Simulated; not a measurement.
The parent structure is SnS in the GeS type structure (space group Pnma, No. 62; a = 10.912 Å, b = 3.953 Å, c = 4.112 Å).

Now apply this change: cell and atoms relaxed at a pressure of 0.9 GPa.

Levels (PAW): PBEsol-D3(BJ) (420 eV, no spin-orbit coupling); r2SCAN (500 eV, without spin-orbit coupling); HSE06 (420 eV, no spin-orbit coupling).

At the geometry relaxed with PBEsol-D3(BJ), these levels gave the following band gaps, in shuffled order: (a) 0.24 eV, (b) 0.18 eV, (c) 0.46 eV.

Task: Match each gap to its level.

Result: (a) r2SCAN; (b) PBEsol-D3(BJ); (c) HSE06.

Single points use the geometry relaxed with PBEsol-D3(BJ). The hybrid gap comes from the SCF mesh plus the semilocal run's edge points and a few special points and is an upper bound. Load acts through the strain it causes; cell and atoms are relaxed under it. No phonon test of stability was made. The zero or small gap of SnS under pressure 0.9 GPa can change with the level of theory.
